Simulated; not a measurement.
Consider interstitial Cu in zinc-blende ZnS, charge state +1. The step: Cu moves alone to another site; the atom moves 3.83 Å along (0.00, -0.50, -0.50) of the unit cell; the moving atom starts with neighbours 4 S at 2.38; 6 Zn at 2.81 Å and ends with 3 S at 2.38, S at 2.39; 3 Zn at 2.80, 3 Zn at 2.82 Å. DFT values are from the program (plane-wave PAW, 420 eV unless said) in a cell of 64 host sites, spin-restricted, static, with no finite-size correction. The charge state is imposed; whether it is stable for some Fermi level was not computed. Sites that were not tried may lie lower. For the PBE band: the saddle point's order was not checked, and it lies on a symmetry element of the cell, where a band can be held.

| Level | Forward barrier (eV) | Cost of the band or of the saddle's single point |
|---|---|---|
| PBE, the Γ point alone, band relaxed | 0.47 | about 14 core-minutes (a rough figure) |
| PBE, a 2×2×2 k-point mesh shifted by half a step, same geometries | 0.47 | roughly 2.8 core-minutes |
| r2SCAN at 500 eV, the Γ point alone, same geometries | ___ | very roughly 60 core-seconds |

Task: Some entries are withheld; supply them.

Result: 
- r2SCAN at 500 eV, the Γ point alone, same geometries, Forward barrier (eV): 0.51

The program is an electronic-structure code.
